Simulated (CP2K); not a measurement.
Band structure of CoAl (P1, 2 atoms in the cell).

```
CoAl
1.0
    2.86000     0.00000     0.00000
    0.00000     2.86000     0.00000
    0.00000     0.00000     2.86000
Al Co
1 1
Direct
  0.49913   0.50152   0.49022
  0.00087   0.99848   0.00978
```

Level of theory: CP2K with PBE, GPW, DZVP-MOLOPT-SR-GTH basis, GTH-PBE potentials (GTH_POTENTIALS).

Settings: CUTOFF = 600 Ry; REL_CUTOFF = 50 Ry; SMEAR/METHOD = GAUSSIAN; SIGMA = 0.136 eV; KPOINTS/SCHEME = MONKHORST-PACK 8 8 8; GAMMA_CENTERED = T; XC_FUNCTIONAL = PBE; Al/BASIS_SET = DZVP-MOLOPT-SR-GTH-q3; Al/POTENTIAL = GTH-PBE-q3; Co/BASIS_SET = DZVP-MOLOPT-SR-GTH-q17; Co/POTENTIAL = GTH-PBE-q17; METHOD = GPW; EPS_DEFAULT = 1e-10; EXTRAPOLATION = USE_GUESS.

The starting cell has typed, rounded lattice constants, without a prior relaxation at this level. Its atoms were displaced at random from the sites of space group no. 221. Spin polarisation is off. Values carry the incompleteness of an atom-centred basis.

Levels in eV from the Fermi level, bands 7 to 12:
```csv
point,7,8,9,10,11,12
Γ,-2.94,-0.83,-0.82,-0.82,5.93,5.93
X,-2.31,-1.70,-1.69,-0.70,0.18,8.59
M,-2.75,-2.75,-1.48,-1.48,-0.22,2.38
R,-3.94,-0.18,-0.18,2.41,2.41,2.43
```

Bands cross the Fermi level along this path, so the cell is metallic at this level.

Higher empty bands are left out: an atom-centred basis made for the valence describes them poorly.
